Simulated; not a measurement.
Start of a relaxation of (ZnO)4/(CdO)4 wurtzite (10-10) superlattice on ZnO (CdO held in this type, which need not be the stable form):

```
CELL_PARAMETERS angstrom
      3.27949     0.00000     0.00000
      0.00000     5.29381     0.00000
      0.00000     0.00000    24.93567
ATOMIC_POSITIONS crystal
  Zn 0.00000 0.00000 0.00000
  O  0.00000 0.37600 0.00000
  Zn 0.50000 0.50000 0.03797
  O  0.50000 0.87600 0.03797
  Zn 0.50000 0.00000 0.11390
  O  0.50000 0.37600 0.11390
  Zn 0.00000 0.50000 0.15186
  O  0.00000 0.87600 0.15186
  Zn 0.00000 0.00000 0.22780
  O  0.00000 0.37600 0.22780
  Zn 0.50000 0.50000 0.26576
  O  0.50000 0.87600 0.26576
  Zn 0.50000 0.00000 0.34169
  O  0.50000 0.37600 0.34169
  Zn 0.00000 0.50000 0.37966
  O  0.00000 0.87600 0.37966
  Cd 0.00000 0.00000 0.46299
  O  0.00000 0.37600 0.46299
  Cd 0.50000 0.50000 0.50836
  O  0.50000 0.87600 0.50836
  Cd 0.50000 0.00000 0.59910
  O  0.50000 0.37600 0.59910
  Cd 0.00000 0.50000 0.64446
  O  0.00000 0.87600 0.64446
  Cd 0.00000 0.00000 0.73520
  O  0.00000 0.37600 0.73520
  Cd 0.50000 0.50000 0.78056
  O  0.50000 0.87600 0.78056
  Cd 0.50000 0.00000 0.87130
  O  0.50000 0.37600 0.87130
  Cd 0.00000 0.50000 0.91667
  O  0.00000 0.87600 0.91667
```

Computed with PBE (plane waves to 420 eV, PAW). Scalar-relativistic, without spin–orbit coupling. Its k-point mesh 9×6×2, Fermi–Dirac width 0.01 eV.

Held fixed: cell quantities a, b, angles; free forces relaxed under 0.02 eV/Å.

Problem. What does it relax into, and how much energy is released?

Solution. The energy falls by 3.306 eV, and the end has space group Pmc2_1, which the start had and the run cannot lower.

```
CELL_PARAMETERS angstrom
      3.27949     0.00000     0.00000
      0.00000     5.29381     0.00000
      0.00000     0.00000    25.56825
ATOMIC_POSITIONS crystal
  Zn 0.00000 0.99081 0.00290
  O  0.00000 0.37011 0.00702
  Zn 0.50000 0.49408 0.04311
  O  0.50000 0.87188 0.04073
  Zn 0.50000 0.99270 0.11486
  O  0.50000 0.37146 0.11682
  Zn 0.00000 0.49302 0.15362
  O  0.00000 0.87188 0.15205
  Zn 0.00000 0.99302 0.22604
  O  0.00000 0.37188 0.22761
  Zn 0.50000 0.49270 0.26479
  O  0.50000 0.87146 0.26284
  Zn 0.50000 0.99408 0.33655
  O  0.50000 0.37188 0.33893
  Zn 0.00000 0.49081 0.37676
  O  0.00000 0.87011 0.37264
  Cd 0.00000 0.98302 0.45500
  O  0.00000 0.40691 0.45192
  Cd 0.50000 0.47957 0.50811
  O  0.50000 0.90664 0.50991
  Cd 0.50000 0.98044 0.59318
  O  0.50000 0.40811 0.59179
  Cd 0.00000 0.47985 0.64755
  O  0.00000 0.90752 0.64867
  Cd 0.00000 0.97985 0.73211
  O  0.00000 0.40752 0.73099
  Cd 0.50000 0.48044 0.78648
  O  0.50000 0.90811 0.78787
  Cd 0.50000 0.97957 0.87155
  O  0.50000 0.40664 0.86975
  Cd 0.00000 0.48302 0.92466
  O  0.00000 0.90691 0.92774
```
